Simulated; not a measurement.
For Sc (model structure, started from the diamond type, Fd-3m, No. 227, 2 atoms in the cell), LDA (plane waves, PAW) gives:

- lattice constant a = 5.990 Å
- bulk modulus = 9.01 GPa

Task: What does r²SCAN (plane waves, PAW) give for the same quantities?

Result: 
- lattice constant a: 6.330 Å (increases by 5.7 %)
- bulk modulus: 14.7 GPa (rises by 63 %)

Changes are worked out from the printed values.

Unless a cell is named, each level is at its own relaxed cell (LDA 26.87, r²SCAN 31.70 Å³/atom).

The crystal itself was run without spin with LDA, r²SCAN; a magnetic state was not tried in these runs.

Caveats: the bulk modulus is −V dP/dV from two relaxed cells at ±2 % in volume (LDA, r²SCAN). The program's density-functional and Hartree–Fock values are scalar-relativistic unless marked +SOC, with PAW data made under PBE.

A model structure was made by putting elements into a prototype or built by hand; it is no filed structure, need not be a known phase, and can be a saddle point held by its symmetry.
